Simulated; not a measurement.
NbAgN2 (model structure, started from the TaCuN2 type, R-3m, No. 166, 4 atoms in the cell) was calculated with HSE06 form with 20 % exact exchange (PAW).

Numerical settings: plane-wave cutoff 460 eV, 10×10×10 k mesh, Fermi–Dirac smearing 0.01 eV, no spin polarisation, scalar-relativistic PAW data made under PBE.

Cell (relaxed with PBEsol):

```
AgNbN2
1.0
    1.56044     0.90092     6.22943
   -1.56044     0.90092     6.22943
    0.00000    -1.80184     6.22943
Nb Ag N
1 1 2
Direct
  0.50000   0.50000   0.50000
  0.00000   0.00000   0.00000
  0.11012   0.11012   0.11012
  0.88988   0.88988   0.88988
```

Estimate the band gap, smallest direct gap on the k points sampled and Γ–Γ gap that the calculation returns.


* **band gap**: 1.37 eV
* **smallest direct gap on the k points sampled**: 1.47 eV
* **Γ–Γ gap**: 2.35 eV

Note: the relaxation could raise the start's symmetry but not lower it, so the cell can be a saddle point; cell and atoms aren't relaxed at this level (largest force component 0.44 eV/Å, pressure 3.0 GPa).

Spin–orbit coupling is not included.

The computed numbers hold no vibrational or temperature effects.

It cost very roughly 12 core-minutes of CPU time.

A model structure was made by putting elements into a prototype or built by hand; it is no filed structure, need not be a known phase, and can be a saddle point held by its symmetry.

The program is a code for electronic structure.
